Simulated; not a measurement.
Start of a relaxation of diamond-type Ge, (110) cell, strained to HgS (held in plane at the lattice of HgS):

```xyz
4
Lattice="4.2375 0.0000 0.0000 0.0000 5.9900 0.0000 0.0000 0.0000 3.9378" Properties=species:S:1:pos:R:3 pbc="T T T"
Ge     0.0000     0.0000     0.0000
Ge     2.1187     1.4975     0.0000
Ge     2.1187     2.9950     1.9689
Ge     0.0000     4.4925     1.9689
```

These are PBE (plane waves to 420 eV, PAW) values and carry that method's errors. Spin–orbit coupling is left out. Its k-point mesh 7×5×8, Fermi–Dirac width 0.01 eV.

Held fixed: cell quantities a, b, angles; free forces relaxed under 0.01 eV/Å.

Q: What does it relax into, and how much energy is released?

A: The energy falls by 0.038 eV, and the end has space group Imma, which the start had and the run cannot lower.

```xyz
4
Lattice="4.2375 0.0000 0.0000 0.0000 5.9900 0.0000 0.0000 0.0000 4.0174" Properties=species:S:1:pos:R:3 pbc="T T T"
Ge     0.0000     0.0186     0.0000
Ge     2.1187     1.4789     0.0000
Ge     2.1187     3.0136     2.0087
Ge     0.0000     4.4739     2.0087
```
